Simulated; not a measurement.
Consider a 16-atom cell of Mg(S,Se) started in the zinc blende structure, site fractions S 0.500, Se 0.500, short-range order -0.17 among the nearest mixed sites (0 is random, a negative value favours unlike neighbours), space group Ima2 at the end, an ordered arrangement that its symmetry holds. Its relaxed cell:

```yaml
crystal:
  lattice:
    - [0.00087, 5.84215, 5.84713]
    - [5.84215, 0.00087, 5.84713]
    - [5.84302, 5.84302, 0.00000]
  atoms:
    - { symbol: Mg, position: [0.00667, 0.99330, 0.99237] }
    - { symbol: Mg, position: [0.99330, 0.00667, 0.50766] }
    - { symbol: Mg, position: [0.00382, 0.50382, 0.00321] }
    - { symbol: Mg, position: [0.99640, 0.49640, 0.49751] }
    - { symbol: Mg, position: [0.50382, 0.00382, 0.98915] }
    - { symbol: Mg, position: [0.49640, 0.99640, 0.50969] }
    - { symbol: Mg, position: [0.49330, 0.50667, 0.99237] }
    - { symbol: Mg, position: [0.50667, 0.49330, 0.50766] }
    - { symbol: Se, position: [0.12419, 0.12419, 0.12581] }
    - { symbol: S, position: [0.12543, 0.12543, 0.62457] }
    - { symbol: S, position: [0.12509, 0.62509, 0.12622] }
    - { symbol: Se, position: [0.12511, 0.62511, 0.62384] }
    - { symbol: Se, position: [0.62511, 0.12511, 0.12594] }
    - { symbol: S, position: [0.62509, 0.12509, 0.62360] }
    - { symbol: Se, position: [0.62419, 0.62419, 0.12581] }
    - { symbol: S, position: [0.62543, 0.62543, 0.62457] }
```

The mixing enthalpy is taken against the end members in the zinc blende type (which need not be the stable form of MgS and MgSe), relaxed in the same cell and mesh.

Computed with PBE (plane waves to 420 eV, PAW). Scalar-relativistic, without spin–orbit coupling; PBE gaps are too small against experiment. Its k-point mesh 4×4×4, Fermi–Dirac width 0.01 eV.

Task: Work out the alloy's volume and bond lengths from the relaxed cell above, and predict its mixing enthalpy and gap.

Result: 
```
Item                                                                                                    Value
----------------------------------------------------------  -------------------------------------------------
volume per atom                                                                                      24.95 Å³
Mg–Se bonds                                                      2.573 Å on average, from 2.561 to 2.590 (16)
Mg–S bonds                                                       2.490 Å on average, from 2.467 to 2.507 (16)
mixing enthalpy per site of the mixed sublattice                                                       18 meV
departure of the mean lattice parameter from Vegard's line  under 0.15 %, inside the noise of the relaxations
PBE gap over the mesh and listed points off it                                                        2.69 eV
```
